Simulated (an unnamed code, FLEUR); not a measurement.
An unnamed-code input for a self-consistent single point of CrMo3 (R3m, 4 atoms in the cell) (DFT, PBEsol, plane waves, PAW files made with PBE):

Unnamed-code input:
```yaml
crystal:
  lattice:
    - [1.405626, 0.811539, 7.899016]
    - [-1.405626, 0.811539, 7.899016]
    - [0.000000, -1.623077, 7.899016]
  atoms:
    - { symbol: Cr, position: [0.876450, 0.876450, 0.876450] }
    - { symbol: Mo, position: [0.131053, 0.131053, 0.131053] }
    - { symbol: Mo, position: [0.706760, 0.706760, 0.706760] }
    - { symbol: Mo, position: [0.285743, 0.285743, 0.285743] }
basis:
  ecutwfc: 420.0 eV
kpoints:
  mp_grid: { grid: [8, 8, 8] }
hamiltonian:
  xc: pbesol
  pseudopotentials: { paw: { folder: ./paw }, kind: paw }
scf:
  occupations: { method: fermi_dirac, width: 0.1 eV }
output:
  forces: true
  eigenvalues: true
  stress: true
```

Problem. Translate this input to FLEUR.

Solution. This is the input that was run; spellings and numerical settings could be chosen otherwise.

Input of the input generator:

```
CrMo3 FLAPW
&input film=f /
0.1743078040 0.1006366937 0.9795351170
-0.1743078040 0.1006366937 0.9795351170
0.0000000000 -0.2012732791 0.9795351281
15.2388378724
1.0 1.0 1.0

4
24 0.8764500000 0.8764500000 0.8764500000
42 0.1310530000 0.1310530000 0.1310530000
42 0.7067600000 0.7067600000 0.7067600000
42 0.2857430000 0.2857430000 0.2857430000

&comp jspins=1 /
&exco xctyp='PBEs' /
&kpt div1=8 div2=8 div3=8 gamma=t /
&end /
```

```xml
<?xml version="1.0" encoding="UTF-8" standalone="no"?>
<fleurInput fleurInputVersion="0.39">
   <comment>
      CrMo3 FLAPW                                                                                         
   </comment>
   <calculationSetup>
      <cutoffs Kmax="3.6" Gmax="14.4" GmaxXC="14.4" numbands="0"/>
      <scfLoop itmax="100" minDistance="0.00001" maxIterBroyd="25" imix="Anderson" alpha="0.05" precondParam="0.0" spinf="2.0"/>
      <coreElectrons ctail="T" frcor="F" kcrel="0" coretail_lmax="0"/>
      <xcFunctional name="PBEs" relativisticCorrections="F"/>
      <magnetism jspins="1"/>
      <soc l_soc="F" theta="0.0" phi="0.0" spav="F"/>
      <expertModes spex="0" secvar="F"/>
      <geometryOptimization l_f="T" forcealpha="1.0" forcemix="BFGS" epsdisp="0.00001" epsforce="0.00001"/>
      <ldaU l_linMix="F" mixParam="0.05" spinf="1.0"/>
   </calculationSetup>
   <cell>
      <bzIntegration valenceElectrons="56.0" mode="hist" fermiSmearingEnergy="0.00367493">
         <kPointListSelection listName="default-1"/>
         <!-- k-points included here -->
         <xi:include xmlns:xi="http://www.w3.org/2001/XInclude" href="kpts.xml"> </xi:include>
      </bzIntegration>
      <!-- symmetry operations included here -->
      <xi:include xmlns:xi="http://www.w3.org/2001/XInclude" href="sym.xml"> </xi:include>
      <bulkLattice scale="1.0">
         <bravaisMatrix>
            <row-1>    2.6562483650500761     1.5335862593086784    14.9269768382853645</row-1>
            <row-2>   -2.6562483650500761     1.5335862593086784    14.9269768382853645</row-2>
            <row-3>    0.0000000000000000    -3.0671708682512153    14.9269770074364647</row-3>
         </bravaisMatrix>
      </bulkLattice>
   </cell>
   <atomSpecies>
      <species name="Chromium (Cr)" element="Cr" atomicNumber="24">
         <mtSphere radius="2.18" gridPoints="753" logIncrement="0.016"/>
         <atomicCutoffs lmax="8" lnonsphr="6"/>
         <electronConfig flipSpins="F">
            <coreConfig>(1s1/2) (2s1/2) (2p1/2) (2p3/2)</coreConfig>
            <valenceConfig>(3s1/2) (3p1/2) (3p3/2) (4s1/2) (3d3/2) (3d5/2)</valenceConfig>
            <stateOccupation state="(4s1/2)" spinUp="0.5" spinDown="0.5"/>
            <stateOccupation state="(3d3/2)" spinUp="1.0" spinDown="1.0"/>
            <stateOccupation state="(3d5/2)" spinUp="1.5" spinDown="1.5"/>
         </electronConfig>
         <energyParameters s="4" p="4" d="3" f="4"/>
         <lo type="SCLO" l="0" n="3" eDeriv="0"/>
         <lo type="SCLO" l="1" n="3" eDeriv="0"/>
      </species>
      <species name="Molybdenum (Mo)" element="Mo" atomicNumber="42">
         <mtSphere radius="2.18" gridPoints="753" logIncrement="0.017"/>
         <atomicCutoffs lmax="8" lnonsphr="6"/>
         <electronConfig flipSpins="F">
            <coreConfig>(1s1/2) (2s1/2) (2p1/2) (2p3/2) (3s1/2) (3p1/2) (3p3/2) (3d3/2) (3d5/2)</coreConfig>
            <valenceConfig>(4s1/2) (4p1/2) (4p3/2) (5s1/2) (4d3/2) (4d5/2)</valenceConfig>
            <stateOccupation state="(5s1/2)" spinUp="0.5" spinDown="0.5"/>
            <stateOccupation state="(4d3/2)" spinUp="1.0" spinDown="1.0"/>
            <stateOccupation state="(4d5/2)" spinUp="1.5" spinDown="1.5"/>
         </electronConfig>
         <energyParameters s="5" p="5" d="4" f="4"/>
         <lo type="SCLO" l="0" n="4" eDeriv="0"/>
         <lo type="SCLO" l="1" n="4" eDeriv="0"/>
      </species>
   </atomSpecies>
   <atomGroups>
      <atomGroup species="Chromium (Cr)">
         <relPos label="                   1">-.1235500000 -.1235500000 -.1235500000</relPos>
         <force calculate="T" relaxXYZ="TTT"/>
      </atomGroup>
      <atomGroup species="Molybdenum (Mo)">
         <relPos label="                   2">.1310530000 .1310530000 .1310530000</relPos>
         <force calculate="T" relaxXYZ="TTT"/>
      </atomGroup>
      <atomGroup species="Molybdenum (Mo)">
         <relPos label="                   3">-.2932400000 -.2932400000 -.2932400000</relPos>
         <force calculate="T" relaxXYZ="TTT"/>
      </atomGroup>
      <atomGroup species="Molybdenum (Mo)">
         <relPos label="                   4">.2857430000 .2857430000 .2857430000</relPos>
         <force calculate="T" relaxXYZ="TTT"/>
      </atomGroup>
   </atomGroups>
   <output dos="F" band="F" slice="F">
      <checks vchk="F" cdinf="F"/>
      <bandDOS minEnergy="-.5*Htr" maxEnergy="0.5*Htr" sigma="0.015" storeEVData="T"/>
      <vacuumDOS vacdos="F" integ="F" star="F" nstars="0" locx1="0.0" locy1="0.0" locx2="0.0" locy2="0.0" nstm="0" tworkf="0.0"/>
      <unfoldingBand unfoldBand="F" supercellX="1" supercellY="1" supercellZ="1"/>
      <plotting iplot="0" polar="F">
         <plot TwoD="T" vec1="  1.0  0.0  0.0" vec2="  0.0  1.0  0.0" vec3="  0.0  0.0  1.0" zero="  0.0  0.0  0.0" file="plot"/>
      </plotting>
      <chargeDensitySlicing numkpt="0" minEigenval="0.0" maxEigenval="0.0" nnne="0" pallst="F"/>
      <specialOutput eonly="F"/>
      <magneticCircularDichroism mcd="F" energyLo="-10.0" energyUp="0.0"/>
   </output>
  <!-- We include the file relax.xml here to enable relaxations (see documentation) -->
  <xi:include xmlns:xi="http://www.w3.org/2001/XInclude" href="relax.xml"> <xi:fallback/> </xi:include>
</fleurInput>
```

Basis, cutoffs, solver keys and any potentials are the target program's own. This input uses DFT, PBEsol, all-electron FLAPW (FLEUR), scalar-relativistic valence.

The starting cell comes from a database of computed structures (which also holds hypothetical and non-ambient phases and stackings), without a prior relaxation at this level. Its lattice was rescaled by a random factor within 2.5 % of one. For this run, on top of that: lattice scaled by 0.98.
